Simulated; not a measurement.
The reference is CdSe in the zinc blende structure (space group F-43m, No. 216; a = 6.0818 Å).

Perturbation: a fraction x = 0.5 of the Se sites is given to As, ordered in a cell of 8 atoms (starting symmetry R3m) and fully relaxed.

The other end (x = 1) is CdAs in the zinc blende structure (space group F-43m, No. 216; a hypothetical phase, not in the database extracts checked): 27.16 Å³/atom, gap zero; this end may not be an ambient phase.

Levels (PAW): PBEsol (420 eV, no spin-orbit coupling); r2SCAN (500 eV, scalar-relativistic without spin-orbit coupling).

The geometry is relaxed with PBEsol.

| Item | Value |
|---|---|
| PBEsol pressure | 0.0 GPa |

Question: Predict the pressure from r2SCAN.

Answer: The pressure goes from zero to 1.4 GPa.

Single points use the geometry relaxed with PBEsol. Their cutoffs differ, which shifts pressures a little. Each cell is one ordered arrangement of few atoms, which overstates ordering effects compared with a random alloy. No phonon test of stability was made. The final runs are not spin-polarised. An odd electron count without spin: CdAs.
